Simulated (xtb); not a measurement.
xtb 6.7.1, GFN1-xTB: Ni(F)(NMe2)(dme) (C[N](C)[Ni]1([F])<-[O](C)CC[O]->1C), charge 0, multiplicity 3, 27 atoms. The geometry is a generated start, not checked to be a minimum at this level.

```json
{
 "run_flags": "--grad",
 "method": "GFN1-xTB",
 "--acc": "1 (default)",
 "--etemp (K)": "300 (default)",
 "basis_functions": "82",
 "valence_electrons": "74"
}
```

```xyz
27

Ni     0.6990    -0.7865     0.2773
F      0.0017    -2.2105     1.1135
N      2.0415     0.2346    -0.4281
C      2.9163     1.0409     0.3778
C      2.4741     0.1814    -1.7963
H      3.9537     0.6756     0.3312
H      2.9213     2.0805     0.0189
H      2.5904     1.0352     1.4190
H      2.5073     1.1943    -2.2277
H      3.4903    -0.2403    -1.8785
H      1.7895    -0.4307    -2.3869
C     -0.8700     0.4977     2.7163
O     -0.7626     0.6356     1.3124
C     -2.0046     0.4726     0.6551
C     -1.7486     0.4673    -0.8542
O     -0.9721    -0.6338    -1.2798
C     -1.7102    -1.8342    -1.4530
H      0.1176     0.6898     3.1278
H     -1.1854    -0.5139     2.9907
H     -1.5856     1.2271     3.1154
H     -2.6768     1.3047     0.9148
H     -2.4731    -0.4730     0.9646
H     -1.1583     1.3522    -1.1077
H     -2.7047     0.4869    -1.3935
H     -2.0831    -2.2323    -0.5073
H     -1.0202    -2.5554    -1.8834
H     -2.5477    -1.6657    -2.1381
```

Charge 0 and multiplicity 3 are set for this test and not shown to be the ground state. GFN-xTB has no spin term: --uhf 2 sets the occupations alone.

One run each on 1 thread. Values of broydamp tried: 0.02, 0.05, 0.1, 0.2, 0.4 (default), 0.6, 0.8, 1.

Question: Which value of broydamp needs the fewest SCC iterations, and what happens away from it?

Answer: Fewest SCC iterations, within one of each other: 0.2 with 13, 0.4 (default) with 12, 0.6 with 13. The count rises to 26 at 0.02. All converge to one solution.

```tsv
broydamp	SCC iterations	end
0.02	26	same solution
0.05	20	same solution
0.1	18	same solution
0.2	13	same solution
0.4 (default)	12	same solution
0.6	13	same solution
0.8	16	same solution
1	17	same solution
```
